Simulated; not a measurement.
A structure of Mo 2H with hex-I2 stacking, 14 layers (in a parent form that need not be the stable one) off equilibrium:

```
CELL_PARAMETERS angstrom
      2.75912     0.00000     0.00000
     -1.37956     2.38947     0.00000
      0.00000     0.00000    34.22889
ATOMIC_POSITIONS crystal
  Mo 0.00000 0.00000 0.00000
  Mo 0.33333 0.66667 0.07143
  Mo 0.00000 0.00000 0.14286
  Mo 0.33333 0.66667 0.21429
  Mo 0.00000 0.00000 0.28571
  Mo 0.33333 0.66667 0.35714
  Mo 0.66667 0.33333 0.42857
  Mo 0.00000 0.00000 0.50000
  Mo 0.66667 0.33333 0.57143
  Mo 0.00000 0.00000 0.64286
  Mo 0.66667 0.33333 0.71429
  Mo 0.00000 0.00000 0.78571
  Mo 0.66667 0.33333 0.85714
  Mo 0.33333 0.66667 0.92857
```

All values below come from PBE (plane waves to 420 eV, PAW). Spin–orbit coupling is left out; the runs are not spin-polarised. Its k-point mesh 27×27×3, Fermi–Dirac width 0.1 eV.

What forces act on the atoms (eV/Å, in the order given), and what is the pressure?


```
atom     Fx     Fy      Fz
----  -----  -----  ------
Mo1   0.000  0.000  -0.075
Mo2   0.000  0.000   0.024
Mo3   0.000  0.000   0.000
Mo4   0.000  0.000  -0.024
Mo5   0.000  0.000   0.075
Mo6   0.000  0.000   0.083
Mo7   0.000  0.000  -0.083
Mo8   0.000  0.000  -0.075
Mo9   0.000  0.000   0.024
Mo10  0.000  0.000   0.000
Mo11  0.000  0.000  -0.024
Mo12  0.000  0.000   0.075
Mo13  0.000  0.000   0.083
Mo14  0.000  0.000  -0.083
```

Pressure: 0.01 GPa.
